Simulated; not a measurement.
Structure of alpha quartz, Si interstitial (periodic cell): The frame is taken from a snapshot of dynamics held at 350 K (mean kinetic temperature of the stretch 316 K), run with the CHGNet potential and a short-range wall. The name is that of the starting crystal, which the dynamics can distort; the cell is held at a set size, which can lie a per cent or two off the relaxed lattice, and any defect was built in by hand and is neutral. The stretch lasted under a few ps.

```
CELL_PARAMETERS angstrom
      9.96646     0.00000     0.00000
      0.00000     8.63121     0.00000
      0.00000     0.00000    10.93586
ATOMIC_POSITIONS crystal
  Si 0.39092 0.23164 0.15753
  Si 0.13036 0.27185 0.00501
  Si 0.23774 0.99069 0.31887
  O  0.01430 0.22651 0.10401
  O  0.10968 0.42477 0.43983
  O  0.33623 0.06820 0.21182
  O  0.27773 0.31016 0.06585
  O  0.15231 0.12367 0.39467
  O  0.39684 0.34805 0.27504
  Si 0.12321 0.73193 0.16769
  Si 0.35730 0.75800 0.00645
  Si 0.49617 0.47421 0.33797
  O  0.26629 0.67468 0.11073
  O  0.34099 0.90772 0.41359
  O  0.05913 0.58788 0.24525
  O  0.02426 0.76930 0.05313
  O  0.43003 0.59875 0.42535
  O  0.13863 0.86380 0.26932
  Si 0.39900 0.24554 0.67241
  Si 0.16337 0.26073 0.49939
  Si 0.23249 0.00724 0.83753
  O  0.06789 0.19938 0.61450
  O  0.08054 0.43245 0.94335
  O  0.33648 0.09473 0.74029
  O  0.31285 0.28676 0.55243
  O  0.13465 0.14886 0.89318
  O  0.41121 0.38496 0.76160
  Si 0.12815 0.74450 0.66361
  Si 0.37984 0.75691 0.49682
  Si 0.48775 0.51982 0.84048
  O  0.26651 0.69380 0.59309
  O  0.31060 0.92977 0.95824
  O  0.07245 0.58176 0.72462
  O  0.02639 0.81063 0.55718
  O  0.37275 0.63475 0.89578
  O  0.14451 0.86915 0.77054
  Si 0.87388 0.25238 0.17761
  Si 0.63827 0.29390 0.00754
  Si 0.74267 0.98425 0.30851
  O  0.52599 0.19219 0.08148
  O  0.60543 0.38087 0.43491
  O  0.82921 0.06892 0.20046
  O  0.75194 0.34406 0.10477
  O  0.64981 0.09571 0.39398
  O  0.88826 0.36217 0.29854
  Si 0.62080 0.72268 0.14361
  Si 0.87518 0.74619 0.99154
  Si 0.98858 0.49229 0.35212
  O  0.76704 0.67212 0.07857
  O  0.84436 0.89785 0.39781
  O  0.57230 0.55772 0.22240
  O  0.51237 0.77458 0.04429
  O  0.88174 0.60060 0.42894
  O  0.64413 0.86459 0.24047
  Si 0.92460 0.22584 0.67782
  Si 0.64701 0.21113 0.50450
  Si 0.75788 0.02314 0.84505
  O  0.55092 0.21052 0.62783
  O  0.59363 0.44971 0.93728
  O  0.87495 0.06671 0.74379
  O  0.80259 0.24636 0.56072
  O  0.70075 0.17647 0.90744
  O  0.90843 0.36289 0.77416
  Si 0.61690 0.78147 0.67850
  Si 0.88096 0.78173 0.50126
  Si 0.99037 0.50312 0.83264
  O  0.77341 0.78637 0.61571
  O  0.82803 0.91358 0.93850
  O  0.58450 0.61611 0.74332
  O  0.51056 0.82694 0.56599
  O  0.87986 0.63132 0.87114
  O  0.63233 0.93213 0.76527
  Si 0.75775 0.48595 0.55847
```

Computed with PBE, scalar-relativistic without spin-orbit coupling (plane waves to 420 eV, PAW). Sampling: a 2×2×2 Γ-centred mesh; Fermi-Dirac width 0.01 eV; collinear spin, started from moments on atoms next to the defect (it ended at a net 1.0 μB, which for this even number of electrons means partly filled levels, neither a pure singlet nor a pure triplet; no other start was tried, so the state can be metastable, and forces near the defect can depend on it).

### Question
What static pressure (without the ions' kinetic part) does the frame have on this sampling and cutoff?

### Answer
2.30 GPa

### Question
Give the forces on the atoms.

### Answer

| atom | Fx | Fy | Fz |
|---|---|---|---|
| Si1 | -1.51 | -0.08 | 0.09 |
| Si2 | 0.12 | 0.70 | 0.24 |
| Si3 | 1.85 | 2.38 | 0.87 |
| O4 | 0.18 | 0.11 | 0.19 |
| O5 | -0.36 | -0.47 | 0.05 |
| O6 | -0.95 | -0.83 | 0.60 |
| O7 | -0.24 | -0.67 | -0.10 |
| O8 | 0.44 | 0.06 | -0.14 |
| O9 | 0.30 | 0.10 | 0.29 |
| Si10 | -0.91 | -1.74 | -0.23 |
| Si11 | 0.19 | 0.10 | -0.91 |
| Si12 | 1.68 | -0.45 | -0.19 |
| O13 | -0.03 | 0.78 | 0.27 |
| O14 | -0.22 | -0.80 | 0.18 |
| O15 | 0.32 | 0.27 | -0.74 |
| O16 | -0.38 | 0.24 | 0.08 |
| O17 | -1.26 | 1.28 | 0.35 |
| O18 | -1.08 | -0.03 | -0.72 |
| Si19 | 0.27 | -1.84 | -0.62 |
| Si20 | -1.00 | -0.25 | -0.47 |
| Si21 | 0.12 | 0.90 | 0.23 |
| O22 | 0.54 | 0.40 | -0.56 |
| O23 | -0.10 | 1.10 | -0.28 |
| O24 | -0.75 | -1.12 | 0.87 |
| O25 | -0.51 | 0.18 | -0.66 |
| O26 | 0.72 | -1.63 | -0.47 |
| O27 | 0.01 | 2.22 | 2.13 |
| Si28 | -0.24 | -1.65 | -0.68 |
| Si29 | 0.64 | -0.37 | -0.04 |
| Si30 | -0.20 | 0.62 | -1.47 |
| O31 | -0.06 | 0.74 | -0.02 |
| O32 | -0.57 | -0.12 | -0.78 |
| O33 | 1.53 | 1.19 | -1.23 |
| O34 | 0.99 | 0.06 | 0.44 |
| O35 | -0.21 | -0.85 | -0.89 |
| O36 | 0.72 | 1.45 | 0.83 |
| Si37 | -0.41 | -0.29 | -0.68 |
| Si38 | 0.63 | -0.73 | 0.04 |
| Si39 | -0.44 | 0.15 | -0.86 |
| O40 | -0.20 | 0.62 | 0.01 |
| O41 | -0.31 | -0.69 | -1.03 |
| O42 | -0.20 | 1.07 | 0.85 |
| O43 | 1.16 | -0.60 | 0.18 |
| O44 | -0.19 | -1.31 | -1.05 |
| O45 | 0.29 | -1.01 | -0.15 |
| Si46 | 1.11 | -2.10 | 1.89 |
| Si47 | 1.01 | 0.49 | -1.71 |
| Si48 | 0.69 | -0.24 | 0.56 |
| O49 | -2.25 | 0.25 | 1.98 |
| O50 | 0.46 | 0.88 | -0.84 |
| O51 | 0.54 | 1.81 | -0.80 |
| O52 | 0.78 | 0.45 | 0.74 |
| O53 | -0.08 | 1.71 | 0.42 |
| O54 | -0.41 | -0.72 | -0.30 |
| Si55 | -1.91 | -0.92 | -1.00 |
| Si56 | -0.45 | 2.12 | 1.68 |
| Si57 | -1.25 | -0.19 | -3.12 |
| O58 | 1.03 | -1.00 | -1.34 |
| O59 | -0.69 | -0.05 | 0.43 |
| O60 | -0.14 | 0.31 | 0.08 |
| O61 | -0.36 | -0.65 | -0.18 |
| O62 | -0.31 | 0.13 | -0.09 |
| O63 | -0.49 | -0.83 | 0.07 |
| Si64 | 1.02 | 0.53 | -1.84 |
| Si65 | -0.76 | -2.17 | 1.69 |
| Si66 | -0.07 | 0.26 | 0.48 |
| O67 | -0.21 | -0.54 | -0.67 |
| O68 | 0.65 | -1.21 | 1.76 |
| O69 | -0.55 | 0.51 | 0.55 |
| O70 | 0.81 | -0.40 | 1.48 |
| O71 | 0.28 | 0.42 | 1.24 |
| O72 | 0.66 | 0.69 | 1.76 |
| Si73 | 0.56 | 1.28 | 1.25 |
(forces in eV/Å)
